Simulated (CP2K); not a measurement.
A self-consistent single point of a (001) slab of LiCl (cut from a parent of space group no. 225; 4 atoms in the cell) with CP2K.

Method: PBEsol, GPW, DZVP-MOLOPT-SR-GTH basis, GTH-PBE potentials (GTH_POTENTIALS) (CP2K).

The change in words: vacuum of 7 angstrom (first run: 14 Å). Reference geometry:
```yaml
crystal:
  lattice:
    - [3.64543, 0.00000, 0.00000]
    - [-3.64543, 3.64543, 0.00000]
    - [0.00000, 0.00000, 16.57769]
  atoms:
    - { symbol: Cl, position: [0.00000, 0.50000, 0.57775] }
    - { symbol: Cl, position: [0.00000, 0.00000, 0.42225] }
    - { symbol: Li, position: [0.00000, 0.00000, 0.57775] }
    - { symbol: Li, position: [0.00000, 0.50000, 0.42225] }
```

Reference input (self-consistent single point, DFT PBEsol, GPW, DZVP-MOLOPT-SR-GTH basis, GTH-PBE potentials (GTH_POTENTIALS)): CUTOFF = 400 Ry; REL_CUTOFF = 50 Ry; SMEAR/METHOD = FERMI_DIRAC; ELECTRONIC_TEMPERATURE = 580.23 K; KPOINTS/SCHEME = MONKHORST-PACK 4 4 1; GAMMA_CENTERED = T; XC_FUNCTIONAL = PBE:PBESOL; Cl/BASIS_SET = DZVP-MOLOPT-SR-GTH-q7; Cl/POTENTIAL = GTH-PBE-q7; Li/BASIS_SET = DZVP-MOLOPT-SR-GTH-q3; Li/POTENTIAL = GTH-PBE-q3; METHOD = GPW. This run's input differs from it in these lines:

```diff
@@ -69,3 +69,3 @@
       B -3.64543200 3.64543200 0.00000000
-      C 0.00000000 0.00000000 16.57769300
+      C 0.00000000 0.00000000 9.57769900
       PERIODIC XYZ
@@ -74,6 +74,6 @@
       SCALED
-      Cl       0.00000000     0.50000000     0.57774600
-      Cl       0.00000000     0.00000000     0.42225400
-      Li       0.00000000     0.00000000     0.57774600
-      Li       0.00000000     0.50000000     0.42225400
+      Cl       0.00000000     0.50000000     0.63456800
+      Cl       0.00000000     0.00000000     0.36543200
+      Li       0.00000000     0.00000000     0.63456800
+      Li       0.00000000     0.50000000     0.36543200
     &END COORD
```

Output (repeated stretches shortened):

```
 SCF WAVEFUNCTION OPTIMIZATION

  Step     Update method      Time    Convergence         Total energy    Change
     1 NoMix/Diag. 0.30E+00      -     1.91144066       -44.8787229276 -4.49E+01
     2 Broy./Diag. 0.30E+00      -     0.01326499       -44.2044265369  6.74E-01
     3 Broy./Diag. 0.30E+00      -     0.04964633       -44.5538639615 -3.49E-01
     4 Broy./Diag. 0.30E+00      -     0.00369796       -44.9225770089 -3.69E-01
     5 Broy./Diag. 0.30E+00      -     0.00482542       -44.9260903041 -3.51E-03
     6 Broy./Diag. 0.30E+00      -     0.00408082       -44.9121149170  1.40E-02
   [... 11 lines left out ...]
    18 Broy./Diag. 0.30E+00      -     0.00000926       -44.9336103678  4.11E-05
    19 Broy./Diag. 0.30E+00      -     0.00000179       -44.9335929613  1.74E-05
    20 Broy./Diag. 0.30E+00      -     0.00000187       -44.9336101892 -1.72E-05
    21 Broy./Diag. 0.30E+00      -     0.00000094       -44.9336153921 -5.20E-06
  *** SCF run converged in    21 steps ***

  Overlap energy of the core charge distribution:               0.00000000000000
  Self energy of the core charge distribution:                -80.12180122455638
  Core Hamiltonian energy:                                     16.10617906613978
  Hartree energy:                                              28.44528828512461
  Exchange-correlation energy:                                 -9.36328151877400
  Electronic entropic energy:                                  -0.00000000000000
  Fermi energy:                                                -0.00794135457555

  Total energy:                                               -44.93361539206599
  Total energy (extrapolated to T->0):                        -44.93361539206599

                     Mulliken Population Analysis

   [... lines left out ...]

 STRESS| Analytical stress tensor [bar]
 STRESS|                        x                   y                   z
 STRESS|      x       -1.91533458810E+04  -8.61895422052E+00  -2.89175566916E-10
 STRESS|      y       -8.61895422052E+00  -1.91611939081E+04   9.20374143360E-10
 STRESS|      z       -2.89175566916E-10   9.20374143360E-10  -7.34429682353E+03
 STRESS| 1/3 Trace                                            -1.52196122042E+04
```

The run converged in 21 iterations. Against the reference run the free energy is nearly the same (within 1 meV/atom), the largest force hardly changes (0.350 to 0.352 eV/Å) and the gap on the mesh goes from 5.591 to 5.322 eV.

The starting cell has typed, rounded lattice constants, without a prior relaxation at this level. The slab is cut from that crystal, and its faces are unrelaxed. Its lattice was rescaled by up to half a per cent. Spin polarisation is off, though cut faces can carry moments; a gap of a slab can lie between surface states. Values carry the incompleteness of an atom-centred basis. The potentials were made for another functional than the one used.
